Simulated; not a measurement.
A computed series for Si: element substitutions

Base system: Si (space group Ia-3, No. 206; a = 6.659 Å).

Each row replaces one element on all its sites; cell and atoms are relaxed.

Computed with PBE, no spin-orbit coupling.

| case | density | space group | shortest interatomic distance |
|---|---|---|---|
| base | 2.53 g/cm³ | Ia-3 (No. 206) | 2.341 Å |
| Si → Ru | 9.59 g/cm³ | Ia-3 (No. 206) | 2.318 Å |
| Si → V | 5.46 g/cm³ | Ia-3d (No. 230) | 2.222 Å |
| Si → P | 2.77 g/cm³ | Ia-3 (No. 206) | 2.267 Å |

Whether these cells are dynamically stable was not tested. As relaxed here, Ru, V and P are hypothetical phases, not in the database extracts checked. Starting moments died away, wholly or in part, for Si → V; another magnetic solution may exist. The final runs are not spin-polarised. This is not the structure that Si has at room temperature and ambient pressure.
